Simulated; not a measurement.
Bader charge (e) of the atoms of the slab's upper half, from the top down, for a constructed model of the (110) surface of bcc Ta, a cell of two sites (a+b, b-a) surface alloy, Pb on one Ta site of the top plane (bottom of the slab: a bare face, its two planes held).

All values below come from PBE (plane waves to 420 eV, PAW).

Slab: 12 atoms, 11.7 Å thick at the start; k 11x8x1, smearing 0.1 eV, dipole-corrected; 4 atoms held, the rest relaxed; symmetry of the start imposed; no spin, no spin-orbit, no U. It is one candidate, not shown to be the stable structure of the face.

The atoms and their depths (Å) are Pb11 0.00, Ta12 0.82, Ta9 2.90, Ta10 2.95, Ta8 5.24, Ta7 5.27. Give the Bader charge (e) of each.

Pb11 -0.43, Ta12 0.24, Ta9 0.16, Ta10 -0.02, Ta8 0.02, Ta7 0.03.
